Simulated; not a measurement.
Structures of equal composition on the (100) surface of rock-salt TiC: a layer of W, one atom over each C; a layer of W, one atom over each Ti. The slabs share one bottom face, and each structure is named by its start. These are constructed structures in small cells; real faces may alloy, dewet or reconstruct in larger ones, and not all known structures of the face are among them. Slabs of about 13 Å, Fermi-Dirac smearing of 0.1 eV. Bottom of the slabs: a bare face, its two planes held. Relaxed from the named starts with such symmetry as they have, on meshes of like density; energies extrapolated to zero smearing; spin only where a row says so; no spin-orbit coupling, no U. Brackets mark spin-polarised runs, whose order is one that fits the cell.

These are PBE (plane waves to 420 eV, PAW) values and carry that method's errors.

**Question.** Put the candidates in order of energy per 1x1 cell, lowest first, for PBE.

**Answer.** a layer of W, one atom over each C (0.000 eV), a layer of W, one atom over each Ti (1.439 eV; on relaxing, the C atoms of the top TiC plane left it and rose into the W layer, so this is no longer a W layer on an intact TiC face)
